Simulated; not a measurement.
## Pressure series in BaF2

The reference is BaF2 in the fluorite structure (space group Fm-3m, No. 225).

```xyz
3
Lattice="0.0000 3.0687 3.0687 3.0687 0.0000 3.0687 3.0687 3.0687 0.0000" Properties=species:S:1:pos:R:3 pbc="T T T"
Ba     0.0000     0.0000     0.0000
F      1.5344     1.5344     1.5344
F      4.6031     4.6031     4.6031
```

Cell and atoms are relaxed at each pressure.

The values are results of PBEsol (PAW, scalar-relativistic without spin-orbit coupling), not measurements.

| case | band gap | shortest interatomic distance | gap character |
|---|---|---|---|
| base | 6.83 eV | 5.022 bohr | indirect, K–Γ (36 % along) → Γ |
| pressure −2 GPa | 6.68 eV | 5.081 bohr | indirect, K–Γ (36 % along) → Γ |
| pressure −1 GPa | 6.76 eV | 5.050 bohr | indirect, K–Γ (36 % along) → Γ |
| pressure 3 GPa | 7.00 eV | 4.950 bohr | indirect, K–Γ (36 % along) → Γ |
| pressure 7 GPa | 7.19 eV | 4.872 bohr | indirect, K–Γ (36 % along) → Γ |
| pressure 15 GPa | 7.45 eV | 4.755 bohr | indirect, K–Γ (33 % along) → X |
| pressure 30 GPa | 7.44 eV | 4.604 bohr | indirect, K–Γ (33 % along) → X |
| pressure 50 GPa | 7.20 eV | 4.467 bohr | direct at X |
| pressure 75 GPa | 6.88 eV | 4.345 bohr | direct at X |
| pressure 100 GPa | 6.56 eV | 4.253 bohr | direct at X |

Load acts through the strain it causes; cell and atoms are relaxed under it. No phonon test of stability was made. No other phases were tried under pressure.
